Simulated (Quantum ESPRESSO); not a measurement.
Worked example: relaxation of the atoms of a (001) slab of AgI (cut from a parent of space group no. 186; 4 atoms in the cell) in Quantum ESPRESSO.

Level of theory: PBE, PSlibrary ultrasoft (PBE) pseudopotentials (plane waves; Quantum ESPRESSO 7.5).

This input was run:

```fortran
&CONTROL
 calculation = 'relax',
 prefix = 'AgI',
 outdir = './tmp',
 pseudo_dir = './',
 forc_conv_thr = 1.2e-03,
 tefield = .true.,
 dipfield = .true.,
/
&SYSTEM
 ibrav = 0,
 nat = 4,
 ntyp = 2,
 ecutwfc = 50,
 ecutrho = 300,
 occupations = 'smearing',
 smearing = 'marzari-vanderbilt',
 degauss = 0.0036749,
 edir = 3,
 emaxpos = 0.970,
 eopreg = 0.05,
 eamp = 0.0,
/
&ELECTRONS
 conv_thr = 7.3e-05,
 mixing_beta = 0.4,
 mixing_mode = 'local-TF',
/
&IONS
/
ATOMIC_SPECIES
Ag   107.8682  Ag.pbe-n-rrkjus_psl.1.0.0.UPF
I    126.9045  I.pbe-n-rrkjus_psl.1.0.0.UPF
ATOMIC_POSITIONS {crystal}
Ag    0.31338100    0.66415800    0.61277600
Ag    0.66196300    0.31393900    0.42442600
I     0.36369800    0.70569000    0.38744400
I     0.66095800    0.31621300    0.57534700
K_POINTS {automatic}
4 4 1  0 0 0
CELL_PARAMETERS {angstrom}
   4.65856000     0.00000000     0.00000000
  -2.32928000     4.03443100     0.00000000
   0.00000000     0.00000000    20.69820000
```

Log, with long lists cut:

```
     Self-consistent Calculation

     iteration #  1     ecut=    50.00 Ry     beta= 0.40

     Threshold (ethr) on eigenvalues was too large:
     Diagonalizing with lowered threshold

     negative rho (up, down):  1.464E-06 0.000E+00

     Adding external electric field

     Computed dipole along edir(3) :
        Dipole                0.0193 Ry au,          0.0490 Debye
        Dipole field          0.0001 Ry au,

        Potential amp.       -0.0069 Ry
        Total length         37.1582 bohr

     total energy              =    -235.28899442 Ry
     estimated scf accuracy    <       0.09283140 Ry

   [... lines left out ...]
        Dipole field          0.0020 Ry au,

        Potential amp.       -0.1464 Ry
        Total length         37.1582 bohr

     total energy              =    -235.27849215 Ry
     estimated scf accuracy    <       0.00020187 Ry

     iteration #  8     ecut=    50.00 Ry     beta= 0.40

     negative rho (up, down):  6.366E-05 0.000E+00

     Adding external electric field

     Computed dipole along edir(3) :
        Dipole                0.4117 Ry au,          1.0464 Debye
        Dipole field          0.0020 Ry au,

        Potential amp.       -0.1465 Ry
        Total length         37.1582 bohr
     End of self-consistent calculation

     the Fermi energy is    -1.1035 ev

!    total energy              =    -235.27854372 Ry
     estimated scf accuracy    <       0.00005643 Ry
     smearing contrib. (-TS)   =       0.00000000 Ry
     internal energy E=F+TS    =    -235.27854372 Ry

     electric field correction =       0.00081129 Ry

     convergence has been achieved in   8 iterations

     negative rho (up, down):  6.366E-05 0.000E+00

     Forces acting on atoms (cartesian axes, Ry/au):

     atom    1 type  1   force =     0.00921233   -0.00597363   -0.00998367
     atom    2 type  1   force =     0.00051442    0.04607874    0.00231695
     atom    3 type  2   force =    -0.00080576   -0.04641878   -0.00381145
     atom    4 type  2   force =    -0.00892099    0.00631367    0.01147816

   [... lines left out ...]
     Total force =     0.069067     Total SCF correction =     0.014536
     the Fermi energy is    -1.0287 ev
!    total energy              =    -235.29264331 Ry
     Total force =     0.001695     Total SCF correction =     0.002155
     bfgs converged in  18 scf cycles and  17 bfgs steps
     Final energy             =    -235.2926433121 Ry
   [... lines left out ...]

     File ./tmp/AgI.bfgs deleted, as requested
Begin final coordinates

ATOMIC_POSITIONS (crystal)
Ag               0.3216860362        0.6569840991        0.6017868997
Ag               0.6784070345        0.3431243156        0.4218885167
I                0.3447070423        0.6761361402        0.3917328258
I                0.6551998869        0.3237554451        0.5845847578
End final coordinates

   JOB DONE.
```

The run converged.  The full log also holds: “SCF correction compared to forces is large: reduce conv_thr to get better values”. The full log also holds: “c_bands:  1 eigenvalues not converged”.

Summary of the result:
| Property | Result |
|---|---|
| Free energy E − TS | -3201.3195 eV |
| Top of the valence band (on the code's own zero) | -1.49 eV |
| Gap on the k-point mesh | 0.90 eV |
| Largest force (vector length) | 0.029 eV/Å |
| Relaxation steps | 17 |

The starting cell comes from a database of computed structures (which also holds hypothetical and non-ambient phases and stackings), without a prior relaxation at this level. The slab is cut from that crystal, and its faces start unrelaxed. Its atoms were displaced at random. For this run, on top of that: atoms moved at random. Spin-orbit coupling is off. Spin polarisation is off, though cut faces can carry moments; a gap of a slab can lie between surface states.

Cost on one core of a shared machine: roughly 10 min.
